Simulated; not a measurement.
Given:

```
Au
1.0
    2.83513     0.00000     0.00000
    0.00000     2.83513     0.00000
    1.41756    -1.41756     2.10373
Au
1
Direct
  0.00000   0.00000   0.00000
```

This is fcc gold held at a biaxial strain of −1.8% in the plane normal to z, with the cell height relaxed. No spin polarisation.

All numbers come from plane-wave PAW DFT at the PBEsol level (unnamed code 420 eV), no spin-orbit coupling. Γ-centred 28×28×28 mesh, Fermi–Dirac width 0.1 eV.

Task: What is the computed mean in-plane stress (compression positive)?

Result: +1.8 GPa.

Task: What band gap does the calculation give?

Result: Zero.

Task: Estimate the space group.

Result: I4/mmm (No. 139).

Relaxations keep the symmetry of their start, so a distortion to a lower symmetry or another phase is not found.
